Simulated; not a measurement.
# CdTe (Imm2): band-edge transport data

```
CELL_PARAMETERS angstrom
      0.02070     3.26525     3.21654
      3.26525     0.02070     3.21654
      3.28595     3.28595     0.00000
ATOMIC_POSITIONS crystal
  Cd 0.00128 0.00128 0.99872
  Te 0.24872 0.24872 0.25128
```

All values below come from PBE with spin-orbit coupling, rigid bands (plane waves, PAW). Condition of this run: uniaxial stress along [110] of -0.5 GPa (compression positive) (the target of the relaxation). Cell: cell and atoms relaxed with PBEsol, then loaded as said.

* **band gap**: 0.46 eV
* **electron conductivity mass (300 K, dilute)**: 0.064 (x), 0.064 (y), 0.062 (z) mₑ
* **hole conductivity mass (300 K, dilute)**: 0.51 (x), 0.51 (y), 0.49 (z) mₑ
* **effective density of states N_c (300 K)**: 3.6e17 cm⁻³
* **effective density of states N_v (300 K)**: 8.6e18 cm⁻³
* **density-of-states mass, electrons**: 0.059 mₑ
* **density-of-states mass, holes**: 0.49 mₑ
* **Seebeck coefficient, n-type 1e19 cm⁻³, 300 K**: -48 μV/K
* **Seebeck coefficient, p-type 1e19 cm⁻³, 300 K**: 254 μV/K
* **best p-type power factor at 300 K for τ = 10 fs (best axis; densities from 1e16 to 1e21 cm⁻³ tried, whether or not they can be reached)**: 5.3 μW/(cm·K²) at 1e20 cm⁻³

Rigid bands; masses and Seebeck coefficients take one relaxation time τ for all states and one kind of carrier; polarons and phonon drag are left out. Geometry: cell and atoms relaxed with PBEsol.
